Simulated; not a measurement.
hcp Ru: the defect Ru vacancy + Ag on the Ru site (V_Ru+Ag_Ru)

Calculation: PBE, PAW (plane waves to 420 eV). Cell and caveats: 48-site cell; 4×4×4 shifted k-points; start: the Ru site; Ru 2.66 Å away; energies good to tenths of an eV; the relaxation kept the symmetry of the starting site; relaxed from one start, so a lower configuration may exist; flagged in the runs: a host that isn't quite at rest in this cell.

Neighbours after relaxation, in Å: of the emptied site: Ag 2.56, Ru 2.63, Ru 2.63, Ru 2.64, Ru 2.68, Ru 2.68, Ru 2.71, Ru 2.71 (the shell may go on); of the Ag atom: Ru 2.68, Ru 2.68, Ru 2.71, Ru 2.71, Ru 2.74, Ru 2.77, Ru 2.77, Ru 2.79 (the shell may go on).

Formation energies E_f are those of the neutral cell. Chemical conditions: host crystal and elements as references (Δμ(Ru) = 0.00 eV, Δμ(Ag) = 0.00 eV; Ag taken from its element, since no compound that bounds it was computed at this level; only phases computed here count, gases as isolated molecules at 0 K). Reference phases: Ag: fcc Ag, Ru: hcp Ru.

The name describes the start; the neighbours show where the atoms ended.

```tsv
charge	moment (μB)	largest move off a lattice site (Å)	E_f, host crystal and elements as references (eV)
0	not spin-polarised	0.10	4.19
```

Flagged in the runs: a host that isn't quite at rest in this cell.

All states together cost very roughly 80 core-minutes.
